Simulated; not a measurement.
ZnCu2SnS4, response to strain

The parent structure is ZnCu$_{2}$SnS$_{4}$ (space group I-4, No. 82; a = 5.414 Å, c = 10.822 Å). Axes: x, y, z lie along a, b, c of the conventional cell.

Strains are applied to the cell and any free atomic positions relax.

Computed with r2SCAN, scalar-relativistic without spin-orbit coupling.

Notes on the quantities. energy relative to the base: free energy F; pressure: mean of the normal stresses, compression positive.

```json
[
 {"change": "base", "energy relative to the base": "0 meV/atom", "shortest interatomic distance": "2.299 Å", "band gap": "0.47 eV", "pressure": "0.00 GPa"},
 {"change": "isotropic strain −5.50 %", "energy relative to the base": "+161 meV/atom", "shortest interatomic distance": "2.161 Å", "band gap": "1.02 eV", "pressure": "19.59 GPa"},
 {"change": "isotropic strain +0.71 %", "energy relative to the base": "+2.1 meV/atom", "shortest interatomic distance": "2.317 Å", "band gap": "0.41 eV", "pressure": "-1.56 GPa"},
 {"change": "tensor shear ε_xz = +0.15 %", "energy relative to the base": "0.0 meV/atom", "shortest interatomic distance": "2.299 Å", "band gap": "0.47 eV", "pressure": "0.00 GPa"}
]
```

Stability against distortions was not tested. All final runs are without spin polarisation.
